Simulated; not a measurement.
Base system: SrTiO3 in the cubic perovskite structure (space group Pm-3m, No. 221; a = 3.936 Å). Axes: x, y, z lie along the cube axes.

Calculations: PBE (PAW, no spin-orbit coupling).

Base values:

Smallest direct gap: 2.20 eV

Modification: the cell is compressed by 3.00 % along z with no lateral relaxation, atoms relaxed at fixed cell.

Q: What does the calculation give for the smallest direct gap and stress after the change?

A: The smallest direct gap falls by 0.01 eV (2.20 eV → 2.19 eV); the stress (xx, yy, zz, yz, xz, xy; compression positive) amounts to (3.19, 3.19, 11.09, 0.00, 0.00, 0.00) GPa.

The cells carry an imposed strain or load. Whether these cells are dynamically stable was not tested. All final runs are without spin polarisation. Many cubic perovskites are stable only at high temperature; tilts and polar distortions were not tested.
